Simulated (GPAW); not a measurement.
## Equation of state of antifluorite Be2C (space group 225): energy against volume (GPAW, PBE)

```
CELL_PARAMETERS angstrom
      0.00000     2.13142     2.13142
      2.13142     0.00000     2.13142
      2.13142     2.13142     0.00000
ATOMIC_POSITIONS crystal
  Be 0.25000 0.25000 0.25000
  Be 0.75000 0.75000 0.75000
  C  0.00000 0.00000 0.00000
```

Level of theory: PBE, GPAW PAW datasets PBE (gpaw-data 1.0.1) (plane waves; GPAW). Settings: mode = pw; ecut = 1040 eV; xc = PBE; kpts = 13 13 13; mesh shift (steps) = 0 0 0; occupations.name = fermi-dirac; occupations.width = 0.01 eV; nbands = -6; convergence.density = 1e-05 e/electron; convergence.bands = -4; symmetry.symmorphic = false; symmetry.tolerance = 0.0005; maxiter = 150. The cell above is the first row's. The rows scale it uniformly. In all rows fractional positions and the k mesh are held. E is the free energy at the stated smearing, counted from the lowest row.

```
V (Å^3/atom)  E (meV/atom)
------------  ------------
6.455                16.03
6.596                 6.52
6.736                 1.30
6.876                 0.00
7.017                 2.27
7.157                 7.78
7.297                16.27
7.438                27.45
7.578                    ?
```

**Question.** Using the third-order Birch-Murnaghan form, a cubic in V^(-2/3), estimate the missing E at V = 7.578 from the other rows, showing the fit.

**Answer.** With u = V^(-2/3) - 0.275, the rows have u = 0.013449, 0.009324, 0.005370, 0.001552, -0.002166, -0.005735, -0.009191, -0.012560. Least squares gives E = 0.530 - 533.84·u + 126892·u² - 107428·u³. Residuals (row less fit): -0.011, 0.023, -0.006, -0.007, -0.013, -0.005, 0.031, -0.016; standard error 0.023 (degrees of freedom: 4). Its minimum lies at u = 0.002109, so V0 = (0.277109)^(-3/2) = 6.855. There d²E/du² = 252400 and d³E/du³ = -644600, so B0 = (4/9) × 6.855^(-7/3) × 252400 × 0.160218 = 201 GPa (the last factor turns the table's units into GPa), and B0' = 4 + (2/3) × 0.277109 × (-644600)/252400 = 3.5. The program's pressures in the fitted runs (not shown) pass through zero at V = 6.85, 0.06 % from this V0. At the withheld row, u = -0.015803, so E = 0.530 - 533.84 × (-0.015803) + 126892 × (-0.015803)² - 107428 × (-0.015803)³ = 41.080 meV/atom. The calculation gives 41.11 meV/atom, 0.030 meV/atom above the prediction (0.1 % of the range of E in the table). The row lies outside the fitted rows, so this is an extrapolation. From the scatter of the fitted rows alone, a prediction at this place has a standard error of 0.055 meV/atom, so the miss is 0.5 times that.

Carrying the step between the two nearest rows on in a straight line would have given 38.55, off by 2.56; series whose last step already gives the withheld value aren't shown. The scan was laid around a cell of about the measured size, scaled by a guess for this functional. The runs keep the symmetry of the cell, so they don't test it for distortions. Cutoffs and mesh are single choices, not tested for convergence of this quantity. Series with a scatter that would blur these digits, or in which a gap closes, are not shown. Nor are scans whose minimum lies at an end fitted in this form.
